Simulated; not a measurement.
TaN under load (space group I4/mmm): band-structure transport figures

```yaml
crystal:
  lattice:
    - [0.00000, 2.22044, 2.18763]
    - [2.22044, 0.00000, 2.18763]
    - [2.22044, 2.22044, 0.00000]
  atoms:
    - { symbol: Ta, position: [0.50000, 0.50000, 0.50000] }
    - { symbol: N, position: [0.00000, 0.00000, 0.00000] }
```

Level of theory: PBEsol with spin-orbit coupling, rigid bands (plane waves, PAW). Condition of this run: biaxial strain xx = yy = +1.5 %, z clamped with spin-orbit coupling. Geometry: cell and atoms relaxed with PBEsol, then loaded as said.

* **density of states at the Fermi level**: 0.807 states/(eV·cell), both spins
* **bare Sommerfeld coefficient**: 0.95 mJ/(mol of atoms·K²)
* **Drude plasma energy**: 10.1 (x), 10.1 (y), 10.4 (z) eV
* **root-mean-square Fermi velocity**: 1.0e6 m/s
* **resistivity times τ**: 4.8 (x), 4.8 (y), 4.6 (z) ×10⁻²² Ω·m·s

A metal at this level (no band gap); rigid bands, thermally averaged at 300 K, both spins. τ is one relaxation time for all states.

TaN under load (space group I4/mmm) is not the form stable at room temperature and pressure; it is a metastable, high-pressure, high- or low-temperature or hypothetical form.
